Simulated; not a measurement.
Reference: ZnO (F-43m), r2SCAN with spin-orbit coupling, rigid bands (plane waves, PAW); axes and stresses refer to this cell.

```xyz
2
Lattice="0.0000 2.2764 2.2764 2.2764 0.0000 2.2764 2.2764 2.2764 0.0000" Properties=species:S:1:pos:R:3 pbc="T T T"
Zn     0.0000     0.0000     0.0000
O      3.4145     3.4145     3.4145
```

* **electron conductivity mass**: 0.196 mₑ
* **Seebeck coefficient, n-type 1e19 cm⁻³**: -111 μV/K
* **hole conductivity mass**: 1.78 mₑ

Problem. Change: biaxial stress xx = yy = 1 GPa (compression positive). What happens to electron conductivity mass, Seebeck coefficient, n-type 1e19 cm⁻³, hole conductivity mass?

Solution. electron conductivity mass moves little, to 0.196 mₑ; Seebeck coefficient, n-type 1e19 cm⁻³ moves little, to -112 μV/K; hole conductivity mass drops to 1.63 mₑ.

Problem. Change: hydrostatic pressure -2 GPa. What happens to electron conductivity mass, Seebeck coefficient, n-type 1e19 cm⁻³, hole conductivity mass?

Solution. electron conductivity mass moves little, to 0.193 mₑ; Seebeck coefficient, n-type 1e19 cm⁻³ moves little, to -110 μV/K; hole conductivity mass moves little, to 1.79 mₑ.

Problem. Change: hydrostatic pressure 10 GPa. What happens to electron conductivity mass, Seebeck coefficient, n-type 1e19 cm⁻³, hole conductivity mass?

Solution. electron conductivity mass increases to 0.21 mₑ; Seebeck coefficient, n-type 1e19 cm⁻³ increases in size to -117 μV/K; hole conductivity mass moves little, to 1.73 mₑ.

Problem. Change: hydrostatic pressure 2 GPa. What happens to electron conductivity mass, Seebeck coefficient, n-type 1e19 cm⁻³, hole conductivity mass?

Solution. electron conductivity mass moves little, to 0.198 mₑ; Seebeck coefficient, n-type 1e19 cm⁻³ moves little, to -113 μV/K; hole conductivity mass moves little, to 1.77 mₑ.

Problem. Change: hydrostatic pressure 5 GPa. What happens to electron conductivity mass, Seebeck coefficient, n-type 1e19 cm⁻³, hole conductivity mass?

Solution. electron conductivity mass grows to 0.20 mₑ; Seebeck coefficient, n-type 1e19 cm⁻³ moves little, to -114 μV/K; hole conductivity mass moves little, to 1.76 mₑ.

Masses are for dilute carriers at 300 K, harmonic means over directions unless an axis is named. Seebeck coefficients are for the stated density at 300 K, with one relaxation time for all states and whether or not that doping can be reached. Stresses and pressures are the targets of the relaxation.  The structure type is held under load, also where the real crystal would transform.

ZnO (F-43m) is not the form stable at room temperature and pressure; it is a metastable, high-pressure, high- or low-temperature or hypothetical form.
